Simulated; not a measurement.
**CsPbF3 under a change: pressure −2 GPa**

The parent structure is CsPbF$_{3}$ in the cubic perovskite structure (space group Pm-3m, No. 221; a = 4.814 Å).

Modification: hydrostatic tension (pressure −2 GPa).

The values are results of plane-wave PAW DFT at the PBEsol level (unnamed code 420 eV), spin-orbit coupling left out, not measurements. Γ-centred 7×7×7 mesh, Fermi–Dirac width 0.05 eV.

```tsv
quantity	base	changed	shift
volume per atom	22.32 Å³	23.47 Å³	+1.155 Å³
density	5.91 g/cm³	5.62 g/cm³	-0.29 g/cm³
lattice parameter a	4.814 Å	4.896 Å	+0.082 Å
shortest interatomic distance	2.407 Å	2.448 Å	+0.041 Å
enthalpy H = E + PV relative to the base's energy	–	-0.29 eV/atom	–
band gap	2.62 eV	2.83 eV	+0.21 eV
gap character	direct at R	direct at R	–
mean gap deformation potential ΔEg/Δln V	–	+4.2 eV	–
width of the top valence band	3.56 eV	3.13 eV	-0.43 eV
electron mass (degenerate bands, along [100])	0.21, 0.77, 0.77 mₑ (at R)	0.22, 0.83, 0.83 mₑ (at R)	–
hole mass	–	0.35 mₑ (at R)	–
valley order (the lowest conduction-band minima on the path, energy above the VBM, named in the base's zone)	R along ⟨111⟩ 2.62 eV; X along ⟨100⟩ 3.07 eV	R along ⟨111⟩ 2.83 eV; X along ⟨100⟩ 3.21 eV	–
```

Spin-orbit coupling, missing from the scalar runs, can matter with Pb. Load acts through the strain it causes; cell and atoms are relaxed under it. Effective masses come from finite differences of ±0.01 Å⁻¹. No phonon test of stability was made. Many cubic perovskites are stable only at high temperature; tilts and polar distortions were not tested.
